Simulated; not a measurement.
Base system: GaN in the zinc blende structure (space group F-43m, No. 216; a = 4.5485 Å). Axes: x, y, z lie along the cube axes.

Computed with Kohn–Sham DFT with the PBE functional, run with PAW and 420 eV plane waves, no spin-orbit coupling.

Before the change:

The electron mass is 0.14 mₑ (at Γ) and the band gap comes out as 1.54 eV.

Now apply this change: uniaxial strain ε_xx = +1.91 %, all other strain components held at zero, atoms relaxed at fixed cell.

Estimate the effect on the electron mass, stress, energy relative to the base and band gap.

The electron mass becomes 0.13 mₑ (at Γ) (base: 0.14 mₑ (at Γ)); the stress (xx, yy, zz, yz, xz, xy; compression positive) is (-4.76, -2.33, -2.33, 0.00, 0.00, 0.00) GPa; the energy grows by 3.4 meV/atom; the band gap shrinks by 0.15 eV, from 1.54 eV to 1.39 eV.

Masses are band curvatures over ±0.01 Å⁻¹ around the edge. Whether these cells are dynamically stable was not tested. This is not the structure that GaN has at room temperature and ambient pressure.
